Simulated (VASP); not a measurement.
# ZrC: energy against volume

ZrC (rock salt, Fm-3m, 13.069 Å³/atom and stress up to 0.18 GPa in the relaxed cell, cube axes along x, y and z) under an equal strain ε along all three axes. PBE in VASP (plane waves, PAW), 600 eV, 16×16×16 Γ-centred mesh, Methfessel-Paxton smearing 0.10 eV; ions are relaxed, or left where forces stay under 0.02 eV/Å, within the symmetry of each cell.

Here V stands for volume and E for E less E0.

| volume (Å³/atom) | E less E0 (meV/atom) | pressure (GPa) |
|---|---|---|
| 12.3003 | 34.37 | 14.98 |
| 12.4896 | 18.99 | 10.82 |
| 12.6807 | 8.27 | 6.91 |
| 12.8738 | 2.01 | 3.25 |
| 13.0689 | 0.00 | -0.18 |
| 13.2659 | 2.06 | -3.38 |
| 13.4649 | 7.99 | -6.39 |
| 13.6658 | 17.63 | -9.19 |
| 13.8688 | 30.80 | -11.81 |
| 14.2807 | ? | ? |

Problem. Fit E against V with the third-order Birch-Murnaghan form, a cubic in V^(-2/3), and predict the withheld value at V = 14.2807.

Solution. With u = V^(-2/3) - 0.180, the rows have u = 0.007668, 0.005767, 0.003896, 0.002052, 0.000236, -0.001553, -0.003316, -0.005052, -0.006763. Least squares gives E = 0.043 - 325.58·u + 625238·u² + 136319·u³. Residuals (row less fit): -0.001, 0.004, -0.003, 0.001, -0.001, 0.004, -0.003, 0.002, 0.000; standard error 0.003 (degrees of freedom: 5). Its minimum lies at u = 0.000260, so V0 = (0.180260)^(-3/2) = 13.07. There d²E/du² = 1251000 and d³E/du³ = 817900, so B0 = (4/9) × 13.07^(-7/3) × 1251000 × 0.160218 = 221 GPa (the last factor turns the table's units into GPa), and B0' = 4 + (2/3) × 0.180260 × (817900)/1251000 = 4.1. B0' rests on the cubic coefficient alone and has a standard error well below 0.1 from these residuals. At the withheld row, u = -0.010110, so E = 0.043 - 325.58 × (-0.010110) + 625238 × (-0.010110)² + 136319 × (-0.010110)³ = 67.101 meV/atom. The calculation gives 67.11 meV/atom, 0.009 meV/atom above the prediction (0.0 % of the range of E in the table). The row lies outside the fitted rows, so this is an extrapolation. The scatter of the fitted rows lies at the last printed digit.

In a metal these values are sensitive to mesh and smearing; energies are taken to zero smearing, stresses follow the free energy. The runs aren't spin-polarised. Other structures, which can take over under pressure, weren't tried. The same form fitted to the pressure column gives B0' = 4.1; series where the two differ by over 0.4 aren't shown. Rows are the converged runs of the series near zero and its far end, less any whose ions stayed unrelaxed beside relaxed ones; series whose fitted rows scatter by over a few per cent of the range, as at a crossing or softening among them, aren't shown in this form.
